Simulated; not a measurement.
The parent structure is an 8-atom supercell of Ag in the fcc (Cu type) structure (space group Fm-3m, No. 225; a = 4.149 Å) at its relaxed geometry.

Level of theory: PBE, without spin-orbit coupling, earlier PAW set.

Before the change:

| Item | Value |
|---|---|
| Pressure | 0.0 GPa |
| Mean distance from the defect site to its nearest host atoms | 2.93 Å |

Perturbation: a neutral Zn on a Ag site, atoms relaxed at fixed cell, starting from a slightly rattled geometry.

**Question.** What does the calculation give for the pressure after the change?

**Answer.** The pressure goes from zero to -1.8 GPa.

**Question.** What does the calculation give for the largest displacement of a host atom from its site in the perfect cell after the change?

**Answer.** The largest displacement of a host atom from its site in the perfect cell comes out as 0.00 Å. With one Zn in this 8-atom cell, every atom sits on a centre of inversion, so symmetry leaves no net force to move it. Around a dilute Zn atom the neighbours are free to relax.

The mean distance from the defect site to its nearest host atoms therefore stays 2.93 Å, as the fixed cell and the symmetry of its sites require. The misfit of Zn shows in the pressure instead.

In so small a cell the defect repeats every few ångströms: this is an ordered compound, not a dilute defect. The defect cell is not spin-polarised.
